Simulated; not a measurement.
We look at the reaction energy. Reaction: Co (hcp) + 3 P (black phosphorus) → CoP3 (Im-3). Negative: the products are lower in energy.

CoP3 (Im-3), 16 atoms in the cell, the primitive cell of the relaxed perfect crystal, atoms not moved again; spin state with PBE: no moments, k-point mesh 6×6×6 on the run's own vectors.

Co (hcp, P6₃/mmc), 2 atoms in the cell; spin state with PBE: parallel moments, net moment 3.2 μB a cell, k-point mesh 30×30×16 on the run's own vectors. Conventional cell: a = b = 2.469 Å, c = 3.996 Å, α = β = 90.00°, γ = 120.00°.

P (black phosphorus, Cmce), 4 atoms in the cell, k-point mesh 10×8×10 on the run's own vectors. Conventional cell: a = 3.3227 Å, b = 10.1944 Å, c = 4.1607 Å, α = β = γ = 90.00°.

Plane-wave PAW calculations with the program, its default PAW set, cutoff 420 eV, 500 eV for r2SCAN. The structures are at rest with PBE+D3(BJ); other levels are single points on them. Neutral cells; Fermi-Dirac smearing of at most 0.10 eV in the solids, energies taken to zero width. The lattices are those relaxed with PBE+D3(BJ), so at other levels the solids can be strained, which adds to the spread. A dispersion term (D3(BJ), or D4 for r2SCAN) was computed beside these levels and is taken off wherever the name lacks it. Nuclei at rest; no vibrational terms. Cells are local rest points, mostly with their start's symmetry. No search over spin orders was made beyond those shown. The state moves with the level: Co (hcp) has a net moment of 3.5 μB with r2SCAN+D4 and 3.2 μB with PBE.

Question: Give the value at the level PBE+D3(BJ).

Answer: -2.43 eV, for Co (hcp) + 3 P (black phosphorus) → CoP3 (Im-3).

Question: List the value at the remaining levels and say how far they part.

Answer: 
| Method | value (eV) | less PBE+D3(BJ) |
|---|---|---|
| PBE | -2.23 | 0.20 |
| r2SCAN+D4 | -2.27 | 0.16 |

The levels shown span 0.20 eV, from PBE+D3(BJ) (-2.43) to PBE (-2.23).
